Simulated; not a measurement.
Here is the system:

```yaml
crystal:
  lattice:
    - [3.75297, 0.00000, 0.00000]
    - [-1.87649, 3.22319, 0.00000]
    - [0.00000, 0.00000, 16.11763]
  atoms:
    - { symbol: Ga, position: [0.33409, 0.66818, 0.17461] }
    - { symbol: Ga, position: [0.66591, 0.33182, 0.67461] }
    - { symbol: Ga, position: [0.66591, 0.33182, 0.82539] }
    - { symbol: Ga, position: [0.33409, 0.66818, 0.32539] }
    - { symbol: Se, position: [0.33175, 0.66350, 0.60233] }
    - { symbol: Se, position: [0.66825, 0.33650, 0.10233] }
    - { symbol: Se, position: [0.66825, 0.33650, 0.39767] }
    - { symbol: Se, position: [0.33175, 0.66350, 0.89767] }
```

No spin polarisation.

The values are results of r2SCAN+rVV10 (plane waves to 500 eV, PAW, without spin-orbit coupling), earlier PAW set, not measurements. Settings: 10×10×2 k-points, 0.05 eV Fermi–Dirac smearing.

**Question.** Predict the electron mass, pressure, hole mass and space group.

**Answer.** Electron mass: 0.21 mₑ along x, 0.52 mₑ along y, 0.68 mₑ along z (at M)
Pressure (mean of the normal stresses, compression positive): 0.41 GPa
Hole mass: 1.7 mₑ along x, 1.9 mₑ along y, 0.12 mₑ along z (at Γ)
Space group: Cmcm (No. 63)

The levels and masses belong to the bands next to the band gap. The cells carry an imposed strain or load. Effective masses come from finite differences of ±0.01 Å⁻¹. Stability against distortions was not tested. The cell was made from GaSe in the beta-GaS type structure (space group P6_3/mmc, No. 194; layered, stacked along the Cartesian z axis) by this change: uniaxial strain ε_yy = −0.83 %.

The program is a quantum-chemistry and plane-wave code.
